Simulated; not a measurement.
Structures of equal composition on the (111) surface of fcc Ag: a layer of Ru in place of the second plane; a layer of Ru in place of the third plane. The slabs share one bottom face, and each structure is named by its start. These are constructed structures in small cells; real faces may alloy, dewet or reconstruct in larger ones, and not all known structures of the face are among them. Slabs of about 12 Å, Fermi-Dirac smearing of 0.1 eV. Bottom of the slabs: a bare face, its two planes held. Relaxed from the named starts with such symmetry as they have, on meshes of like density; energies extrapolated to zero smearing; spin only where a row says so; no spin-orbit coupling, no U. Brackets mark spin-polarised runs, whose order is one that fits the cell.

These are PBE (plane waves to 420 eV, PAW) values and carry that method's errors.

Order them by energy per 1x1 cell (lowest first) at the level PBE.

a layer of Ru in place of the third plane (0.000 eV), a layer of Ru in place of the second plane (0.115 eV)
